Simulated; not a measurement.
Take IrO₂ in the rutile structure (space group P4_2/mnm, No. 136; a = 4.5293 Å, c = 3.1799 Å) as the base.

(Cell as relaxed with PBE.)

Levels (PAW, earlier PAW set): PBE (420 eV, no SOC); r2SCAN (500 eV, without spin-orbit coupling).

Each level relaxes its own structure.

```csv
base,PBE,r2SCAN
volume per atom,10.87 Å³,10.61 Å³
lattice parameter a,4.529 Å,4.488 Å
band gap,zero,zero
```

Modification: Si takes the place of Ir on all its sites, then cell and atoms are relaxed.

```csv
quantity,PBE,r2SCAN
hole mass,"1.9 mₑ along c, 1.1 mₑ across (at Γ)","1.7 mₑ along c, 1.1 mₑ across (at Γ)"
shortest interatomic distance,1.774 Å,1.760 Å
"valence-band top at Γ (three highest levels, from the VBM)","0.00, -0.85, -0.85 eV","0.00, -0.88, -0.88 eV"
c/a ratio,0.635,0.638
```

PBE's shortest interatomic distance lies 0.014 Å above r2SCAN's (0.8 %); PBE's c/a ratio lies 0.003 below r2SCAN's. Neither level is exact; r2SCAN is the comparison here, not a measurement.

Effective masses come from finite differences of ±0.01 Å⁻¹. Whether these cells are dynamically stable was not tested. No Hubbard U is applied. The final runs are not spin-polarised.
